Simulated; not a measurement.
A 63-atom cell of Eu on the B site + N vacancy in zinc-blende BN, charge 0, off equilibrium (a step of a relaxation). Calculation: PBE, PAW (plane waves to 420 eV). 2×2×2 shifted k-points, spin-polarised from a moment of 7 μB. The relaxation began from host sites, with small random moves.

```
63
Lattice="7.250 0.000 0.000 0.000 0.000 -7.250 0.000 7.250 0.000" Properties=species:S:1:pos:R:3 pbc="T T T"
Eu     0.306    -0.309    -0.310
B     -0.057     1.854    -1.825
B      1.821     1.855     0.052
B      1.937     0.009    -1.941
N      0.897     2.725    -0.901
N      0.901     0.898    -2.713
N      2.709     0.899    -0.905
N      2.714     2.720    -2.718
B     -0.007     3.623     0.003
B     -0.011     5.311    -1.941
B      1.937     5.312     0.006
B      1.814     3.617    -1.818
N      0.920     4.498    -2.754
N      2.750     4.498    -0.924
N      2.749     6.327    -2.753
B     -0.007     0.005    -3.629
B      0.005     1.838    -5.414
B      1.811     1.824    -3.622
B      1.821     0.055    -5.398
N      0.900     2.746    -4.507
N      1.034     1.083    -6.169
N      2.740     0.913    -4.503
N      2.740     2.749    -6.339
B     -0.004     3.618    -3.634
B     -0.056     5.427    -5.398
B      1.814     5.434    -3.635
B      1.812     3.631    -5.428
N      0.897     6.351    -4.527
N      0.901     4.539    -6.354
N      2.714     4.534    -4.532
N      2.709     6.347    -6.354
B      3.625     0.005     0.003
B      3.618     1.825    -1.816
B      5.410     1.838    -0.009
B      5.393     0.055    -1.824
N      4.502     2.746    -0.904
N      4.499     0.913    -2.744
N      6.165     1.084    -1.039
N      6.335     2.749    -2.744
B      3.630     3.619     0.000
B      3.631     5.434    -1.818
B      5.393     5.428     0.052
B      5.423     3.630    -1.816
N      4.522     6.351    -0.901
N      4.528     4.534    -2.718
N      6.350     4.539    -0.905
N      6.349     6.347    -2.713
B      3.629     0.002    -3.633
B      3.628     1.817    -5.435
B      5.431     1.817    -3.632
B      5.409    -0.007    -5.414
N      4.525     2.723    -4.529
N      4.517     0.913    -6.340
N      6.335     0.913    -4.521
N      6.336     2.731    -6.340
B      3.621     3.627    -3.625
B      3.617     5.436    -5.428
B      5.423     5.436    -3.622
B      5.431     3.620    -5.435
N      4.502     6.348    -4.506
N      4.499     4.508    -6.339
N      6.335     4.508    -4.503
N      6.164     6.214    -6.168
```

Q: Which atoms (counted from 1) feel the largest forces, and how much energy is released by the end of this relaxation?

A: 
```
atom     Fx     Fy     Fz  size (eV/Å)
----  -----  -----  -----  -----------
Eu1    0.31  -0.30  -0.33         0.55
B25    0.20  -0.15   0.17         0.31
B2     0.21   0.17  -0.14         0.31
B19    0.14  -0.21   0.17         0.30
B35   -0.16  -0.20  -0.16         0.30
B42   -0.16  -0.15  -0.21         0.30
B3     0.14   0.16  -0.21         0.30
```
Relaxation lowers the energy by 0.020 eV.
